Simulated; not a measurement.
The starting structures come from a database of crystals and need not be the phases stable at ambient conditions.

**Evanescent states of Sr3Zr2O7 (I4/mmm, not sure to be the ambient phase, 12 atoms a cell, 15.5 Å³ an atom, -7 GPa at this level) along the normal of (110)**

These are PBEsol (plane waves, PAW) values and carry that method's errors.

No gap correction and no spin-orbit coupling.

Energies count from the valence-band top; κ is the least over a 6×4 mesh across the current.

```tsv
E (eV)	κ (1/Å)	where
0.07	0.150	off Γ
0.23	0.238	Γ
0.38	0.257	Γ
0.53	0.272	Γ
0.68	0.283	off Γ
0.82	(withheld)	off Γ
0.97	(withheld)	off Γ
1.12	(withheld)	off Γ
1.27	(withheld)	Γ
1.43	(withheld)	Γ
1.57	(withheld)	Γ
1.73	(withheld)	Γ
1.88	(withheld)	Γ
2.02	(withheld)	Γ
2.17	(withheld)	Γ
2.33	(withheld)	Γ
2.48	0.217	Γ
2.62	0.193	Γ
2.77	0.162	Γ
2.92	0.119	Γ
3.08	0.025	Γ
```

### Question
Fill in the missing entries.

### Answer

- 0.82, κ (1/Å): 0.290
- 0.97, κ (1/Å): 0.296
- 1.12, κ (1/Å): 0.298
- 1.27, κ (1/Å): 0.298
- 1.43, κ (1/Å): 0.296
- 1.57, κ (1/Å): 0.292
- 1.73, κ (1/Å): 0.285
- 1.88, κ (1/Å): 0.277
- 2.02, κ (1/Å): 0.266
- 2.17, κ (1/Å): 0.253
- 2.33, κ (1/Å): 0.237
